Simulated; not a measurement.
Input:

```xyz
2
Lattice="-0.0731 3.2225 3.2225 3.2225 -0.0731 3.2225 3.2225 3.2225 -0.0731" Properties=species:S:1:pos:R:3 pbc="T T T"
Te     0.0000     0.0000     0.0000
Pb     3.1860     3.1860     3.1860
```

Calculation: r2SCAN with spin-orbit coupling, rigid bands (plane waves, PAW). Condition of this run: uniaxial stress along [111] of 1 GPa (compression positive) (the target of the relaxation). Geometry: cell and atoms relaxed with r2SCAN, then loaded as said.

Task: Is this a good metal at this level?

Result: No. No gap is resolved, and few carriers conduct, as in a semimetal or a zero-gap semiconductor. N(E_F) = 0.0055 states/eV a cell at 300 K and the Drude plasma energy along each Cartesian axis is 0.25 eV, far under that of a simple or noble metal.
